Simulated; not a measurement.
A bare Ti wire along [11-20], 7 atoms a period, off equilibrium:

```yaml
crystal:
  lattice:
    - [16.50000, 0.00000, 0.00000]
    - [0.00000, 16.00000, 0.00000]
    - [0.00000, 0.00000, 2.93000]
  atoms:
    - { symbol: Ti, position: [0.34622, 0.50000, 0.50000] }
    - { symbol: Ti, position: [0.44874, 0.35469, 0.50000] }
    - { symbol: Ti, position: [0.44874, 0.64531, 0.50000] }
    - { symbol: Ti, position: [0.50000, 0.50000, 0.00000] }
    - { symbol: Ti, position: [0.60252, 0.35469, 0.00000] }
    - { symbol: Ti, position: [0.60252, 0.64531, 0.00000] }
    - { symbol: Ti, position: [0.65378, 0.50000, 0.50000] }
```

Level of theory: PBE (plane waves to 420 eV, PAW). Mesh 1×1×22. No spin polarisation, so a magnetic state wasn't tested. Isolated but for its images some 11 Å away. An idealised model, cut from the bulk lattice. Fermi–Dirac width 0.05 eV.

Q: What forces act on the atoms (eV/Å, in the order given)?

A: 
| atom | Fx | Fy | Fz |
|---|---|---|---|
| Ti1 | 1.836 | 0.000 | 0.000 |
| Ti2 | 0.847 | 0.587 | 0.000 |
| Ti3 | 0.847 | -0.587 | 0.000 |
| Ti4 | -0.952 | 0.000 | 0.000 |
| Ti5 | -1.062 | 0.672 | 0.000 |
| Ti6 | -1.062 | -0.672 | 0.000 |
| Ti7 | -0.453 | 0.000 | 0.000 |
